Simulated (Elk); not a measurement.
Several settings converged on ZrC (I4mm, 2 atoms in the cell)

```
ZrC
1.0
    0.00000     2.35705     2.35705
    2.35705     0.00000     2.35705
    2.35705     2.35705     0.00000
Zr C
1 1
Direct
  0.01061   0.01061   0.98939
  0.50000   0.50000   0.50000
```

Base method: PBE, all-electron FP-LAPW, Elk's shipped species files, APW+lo basis with extra local orbitals run with Elk.

Base settings: xctype = 20; rgkmax = 8; stype = 3; swidth = 0.00367493 Ha; ngridk = 6 6 6; gmaxvr = 16 1/bohr; nxlo = 2; lorbcnd = true; lmaxi = 3.

**The k-point mesh**

Only quantities that move along the ladder and can be compared are tabulated.

| ngridk | free energy less the last step's (meV/atom) |
|---|---|
| 2 2 2 | 580.79 |
| 4 4 4 | 20.33 |
| 5 5 5 | 12.56 |
| 6 6 6 | 2.54 |
| 8 8 8 | 0.00 |

Coarsest ngridk that holds the free energy within 5 meV/atom: not settled: the last two steps still differ by 2.5 meV/atom, over half the tolerance, so the ladder does not show it.

**The k-point mesh at a smearing width of 0.02 eV**

In this ladder: swidth = 0.000734986 Ha.

Only quantities that move along the ladder and can be compared are tabulated.

| ngridk | free energy less the last step's (meV/atom) |
|---|---|
| 4 4 4 | 22.92 |
| 6 6 6 | 2.74 |
| 9 9 9 | 0.35 |
| 11 11 11 | 0.00 |

Coarsest ngridk that holds the free energy within 5 meV/atom of the last step, with all finer ones: 6 6 6; the step before is off by 23 meV/atom.

On the base run: the starting cell has typed, rounded lattice constants, without a prior relaxation at this level. Its lattice was rescaled by up to half a per cent. One atom was moved a little off its site on purpose. Values depend on the basis (sphere radii, cutoffs, local orbitals), which need not be converged.
